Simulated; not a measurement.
Unnamed-code run on Zr (P6_3/mmc, 2 atoms in the cell): self-consistent single point

Computed with PBE, PAW files (plane waves; the unnamed code).

Input:

Unnamed-code input:
```yaml
crystal:
  lattice:
    - [3.209105, 0.000000, 0.000000]
    - [-1.604553, 2.779166, 0.000000]
    - [0.000000, 0.000000, 5.124118]
  atoms:
    - { symbol: Zr, position: [0.333333, 0.666667, 0.250000] }
    - { symbol: Zr, position: [0.666667, 0.333333, 0.750000] }
basis:
  ecutwfc: 420.0
kpoints:
  mp_grid:
    grid: [16, 16, 9]
hamiltonian:
  xc: pbe
  pseudopotentials:
    paw: { folder: ./paw }
    kind: paw
scf:
  occupations:
    method: gaussian
    width: 0.136
output:
  forces: true
  eigenvalues: true
  stress: true
```

Log, with long lists cut:

```
WARN the atoms were moved onto the symmetric positions of the space group found under crystal.symmetry.tolerance 1.0e-5 (fractional …
WARN dft: RAYON_NUM_THREADS=1 ignored (pool sized by the plan → 1); use --threads N
Pseudopotentials: kind: paw
Pseudopotential: Zr, paw, valence charge 12
Crystal: 2 atoms, lattice volume = 45.700 Å³
Basis set: ecut = 420 eV, 905 PW (Γ), exchange–correlation on 48×48×72 points (8 copies of the dense FFT grid, shifted against one another)
Bands: 16, of which v1, the nominal top of the filled ones, is band 12 counted from 1 (11 counted from 0)
Symmetry: 24 space group operations
Space group: P63/mmc (ITA 194), of the structure as read, at distance tolerance 3.6e-5 Å
k-points: 150 of 2304
Initial density: superposition of atomic densities (chi_scale 0.1, normalization cell)
Initial wavefunctions: pseudopotential atomic-orbital guess
Eigensolver: davidson
Functional: x = pbe(κ = 0.804, μ = 0.2195149727645171), c = pbe(β = 0.06672455060314922)
SCF iter   1: F=—  HF=-8367.887048 eV  |F-HF|=—  |Δ(HF+E_count)|=         —  Δρ=2.91e-2  dr2=4.93e-1  ethr=3.10e-3  ⟨swp⟩=4.9  Hψ=10215  notcnv=0
all-band conjugate gradients solve this SCF's bands
preconditioner: auto → none
SCF iter   2: F=—  HF=-8367.778390 eV  |F-HF|=—  |Δ(HF+E_count)|=   1.09e-1  Δρ=1.83e-2  dr2=1.89e-1  ethr=2.05e-3  ⟨swp⟩=2.0  Hψ=4116  notcnv=0  defer=6
SCF iter   3: F=—  HF=-8367.723273 eV  |F-HF|=—  |Δ(HF+E_count)|=   5.51e-2  Δρ=1.10e-3  dr2=5.36e-4  ethr=7.87e-4  ⟨swp⟩=3.0  Hψ=4725  notcnv=0  defer=6
SCF iter   4: F=—  HF=-8367.723243 eV  |F-HF|=—  |Δ(HF+E_count)|=   2.95e-5  Δρ=1.93e-4  dr2=5.50e-6  ethr=2.23e-6  ⟨swp⟩=2.0  Hψ=4165  notcnv=0  defer=6
SCF iter   5: F=—  HF=-8367.723240 eV  |F-HF|=—  |Δ(HF+E_count)|=   3.20e-6  Δρ=2.85e-5  dr2=1.36e-7  ethr=2.29e-8  ⟨swp⟩=2.0  Hψ=4165  notcnv=0  defer=6
SCF iter   6: F=-8367.723240 eV  HF=-8367.723240 eV  |F-HF|=3.02e-9  |Δ(HF+E_count)|=   1.25e-7  Δρ=4.32e-6  dr2=6.93e-9  ethr=4.17e-10  ⟨swp⟩=5.1  Hψ=10742  notcnv=0
SCF 1 converged in 6 iterations: F = -8367.723240 eV  dr2 = 6.93e-9
SCF converged after 6 iterations
Free energy (F): -8367.723240 eV
Harris-Foulkes:  -8367.723240 eV  (|F-HF|=3.02e-9)
Internal energy: -8367.705640 eV  (E = F + TS)
E sigma→0 (E₀):  -8367.714440 eV
Entropy (-TS):   -0.017600 eV (-8.800 meV/atom)
Fermi energy:    14.280592 eV
--- Per-component energies (eV) ---
  E_band       = -186.619922
  E_kinetic    = 632.298055
  E_local      = -1190.573018  (includes V_loc(G=0)·N_el)
  E_nonlocal   = 150.350379
  E_hartree    = 387.779047
  E_xc         = -309.431628
  E_vxc        = -365.678023  (∫ρ·V_xc dr)
  E_paw        = -5927.849527  (= ΣΔE_a)
  E_vpaw       = -188.575366  (= ΣTr[D̂ρ^β])
  E_aug_tail   = -0.000050  (compensation charges beyond the density's cutoff)
  E_ewald      = -2110.278897
  E_smearing   = -0.017600  (= −TS)
  E_closure    = 0.000000  (closes the sum)
  Σ components = -8367.723240   (vs F -8367.723240, Δ=0.00e0)
--- Forces (eV/Å), atoms counted from 1 ---
  atom   1  Zr     0.00000000    -0.00000000    -0.00000000
  atom   2  Zr    -0.00000000     0.00000000     0.00000000
  max |Σ_I F_I| component: 3.70e-17 eV/Å
--- Stress (GPa, compression-positive) ---
        2.203582       0.000000      -0.000000
        0.000000       2.203582      -0.000000
       -0.000000      -0.000000       2.590154
  P = ⅓ Tr σ = 2.3324 GPa (23.324 kbar)
  The stress holds the Pulay correction. Without it, at fixed plane waves, as pw.x and ABINIT print it: P = 2.3261 GPa
--- Band table (eV; the first three rows and the last of 150) ---
  k-point 0: bands = ["-34.5079", "-34.3421", "-13.0674", "-12.1452", "-12.1452", "-12.0031", "-11.9975", "-11.9975", "8.6012", "11.2008", "15.1492", "15.1492", "15.2786", "15.5065", "15.8546", "15.8546"]
  k-point 1: bands = ["-34.5030", "-34.3472", "-13.0374", "-12.1408", "-12.1408", "-12.0377", "-12.0020", "-12.0020", "8.7067", "11.1972", "15.0919", "15.0919", "15.1962", "15.3059", "15.7742", "15.7742"]
  k-point 2: bands = ["-34.4888", "-34.3618", "-12.9504", "-12.1361", "-12.1281", "-12.1281", "-12.0149", "-12.0149", "9.0118", "11.1532", "14.8502", "14.9723", "14.9965", "14.9965", "15.5754", "15.5754"]
  k-point 149: bands = ["-34.3232", "-34.3209", "-12.8281", "-12.8228", "-12.5951", "-12.5388", "-12.1825", "-12.1719", "12.6042", "12.6637", "13.1418", "13.1667", "14.2288", "14.2980", "16.1809", "16.5441"]
```

The run converged in 6 iterations.

The starting cell comes from a database of computed structures (which also holds hypothetical and non-ambient phases and stackings), without a prior relaxation at this level. Its lattice was rescaled by a random factor within 2.5 % of one. The unnamed code's pressure includes its estimate of the finite-basis (Pulay) stress.
